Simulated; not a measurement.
Take WSe₂ in the 2H-MoS2 type structure (space group P6_3/mmc, No. 194; a = 3.279 Å, c = 12.786 Å; layered, stacked along the Cartesian z axis) as the base. Axes: x lies along a and z along c of the hexagonal cell.

(Cell as relaxed with PBE-D3(BJ).)

Levels (PAW, earlier PAW set): PBE-D3(BJ) (420 eV, no spin-orbit coupling); r2SCAN+rVV10 (500 eV, no spin-orbit coupling).

Each level relaxes its own structure.

```
base                 PBE-D3(BJ)  r2SCAN+rVV10
-------------------  ----------  ------------
volume per atom        19.84 Å³      20.66 Å³
lattice parameter a     3.279 Å       3.300 Å
band gap                0.87 eV       1.12 eV
```

Perturbation: compressive biaxial strain of 1.55 % in the plane normal to [001], as in epitaxy on a mismatched substrate; the out-of-plane cell vector and the atoms relax.

| quantity | PBE-D3(BJ) | r2SCAN+rVV10 |
|---|---|---|
| shift of the gap caused by the change | +0.03 eV | ___ |
| pressure (mean of the normal stresses, compression positive) | 2.57 GPa | ___ |
| out-of-plane strain | +0.59 % | ___ |

### Question
What does r2SCAN+rVV10 give?

### Answer

- shift of the gap caused by the change, r2SCAN+rVV10: +0.05 eV
- pressure (mean of the normal stresses, compression positive), r2SCAN+rVV10: 2.63 GPa
- out-of-plane strain, r2SCAN+rVV10: +0.70 %

PBE-D3(BJ)'s shift of the gap caused by the change lies 0.028 eV below r2SCAN+rVV10's; PBE-D3(BJ)'s out-of-plane strain lies 0.11 % below r2SCAN+rVV10's. Neither level is exact; r2SCAN+rVV10 is the comparison here, not a measurement.

Spin-orbit coupling, missing from the scalar runs, can matter with W. No phonon test of stability was made.
